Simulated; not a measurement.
```
GeSi
1.0
    4.07765     0.00000     0.00000
    0.00000     4.07765     0.00000
    0.00000     0.00000    21.95030
Si Ge
8 8
Direct
  0.00000   0.00000   0.00048
  0.50000   0.00000   0.05989
  0.50000   0.50000   0.11955
  0.00000   0.50000   0.17917
  0.00000   0.00000   0.23877
  0.50000   0.00000   0.29839
  0.50000   0.50000   0.35805
  0.00000   0.50000   0.41747
  0.00000   0.00000   0.47980
  0.50000   0.00000   0.54539
  0.50000   0.50000   0.61077
  0.00000   0.50000   0.67623
  0.00000   0.00000   0.74171
  0.50000   0.00000   0.80717
  0.50000   0.50000   0.87255
  0.00000   0.50000   0.93814
```

Calculation: PBE (plane waves to 420 eV, PAW). No spin–orbit coupling; PBE gaps are too small against experiment. Its k-point mesh 8×8×2, Fermi–Dirac width 0.01 eV.

Task: This cell holds two materials in layers. Name them, and give its gap.

Result: A (001) superlattice of 4 double layers of Si and 4 of Ge (both in the diamond structure), in-plane lattice that of Ge; the cell holds Si8Ge8.
| Item | Value |
|---|---|
| strain of bulk Si held on this lattice, in plane and along the normal | +5.42 %, then -4.19 % |
| PBE gap of the superlattice over the mesh and listed points off it | under 0.05 eV |
